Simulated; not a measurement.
A computed series for MgSe: pressure series

Take MgSe in the rock salt structure (space group Fm-3m, No. 225) as the base.

```cif
data_Mg4Se4
_chemical_formula_sum 'Mg4 Se4'
_space_group_name_H-M_alt 'Fm-3m'
_space_group_IT_number 225
_space_group_name_Hall '-F 4 2 3'
_cell_length_a 5.39130
_cell_length_b 5.39130
_cell_length_c 5.39130
_cell_angle_alpha 90.000
_cell_angle_beta 90.000
_cell_angle_gamma 90.000
loop_
_atom_site_label
_atom_site_type_symbol
_atom_site_symmetry_multiplicity
_atom_site_Wyckoff_symbol
_atom_site_fract_x
_atom_site_fract_y
_atom_site_fract_z
_atom_site_occupancy
Mg1 Mg 4 a 0.00000 0.00000 0.00000 1
Se1 Se 4 b 0.50000 0.50000 0.50000 1
```
(The calculation used a cell of 2 atoms; values per cell refer to that cell.)

Cell and atoms are relaxed at each pressure.

All numbers come from LDA, no spin-orbit coupling.

```json
[
 {"P (GPa)": "-2.00", "V (Å³/atom)": "20.203"},
 {"P (GPa)": "-1.00", "V (Å³/atom)": "19.884"},
 {"P (GPa)": "0.90", "V (Å³/atom)": "19.342"},
 {"P (GPa)": "2.09", "V (Å³/atom)": "19.037"},
 {"P (GPa)": "4.50", "V (Å³/atom)": "18.488"},
 {"P (GPa)": "9.00", "V (Å³/atom)": "17.638"},
 {"P (GPa)": "15.00", "V (Å³/atom)": "16.742"},
 {"P (GPa)": "22.49", "V (Å³/atom)": "15.864"},
 {"P (GPa)": "30.00", "V (Å³/atom)": "15.161"}
]
```

Question: Fit a third-order Birch–Murnaghan equation of state.

Answer: Least squares on P(V) = (3B₀/2)[(V₀/V)^(7/3) − (V₀/V)^(5/3)]·[1 + (3/4)(B₀′ − 4)((V₀/V)^(2/3) − 1)] gives V₀ = 19.59 Å³/atom, B₀ = 69 GPa and B₀′ = 4.1.

Between the base and pressure 4.5 GPa the gap moves from 1.72 eV to 1.81 eV, a mean slope of 21 meV/GPa.

Load acts through the strain it causes; cell and atoms are relaxed under it. Stability against distortions was not tested. Competing high-pressure phases were not computed.
